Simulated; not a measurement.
A bare Rh wire along [100], 9 atoms a period, stretched and compressed along its axis from its relaxed period of 3.426 Å, atoms relaxed at each length.

All values below come from PBE (plane waves to 420 eV, PAW). Mesh 1×1×16. No spin polarisation, so a magnetic state wasn't tested. Isolated but for its images some 11 Å away. An idealised model, cut from the bulk lattice. It keeps the symmetry and period of its start, so it need not be a minimum against all distortions. Buckling under compression is shut out by symmetry and the short period. Energies are free energies at a Fermi–Dirac width of 0.05 eV, from the unstrained cell.

```tsv
strain (%)	energy (meV a period)	axial force (nN)
-3.0	-6	+0.43
-1.5	+1	+0.02
0.0	0	0.00
+1.5	+4	+0.30
+3.0	+23	+0.81
+6.0	+125	+2.41
```
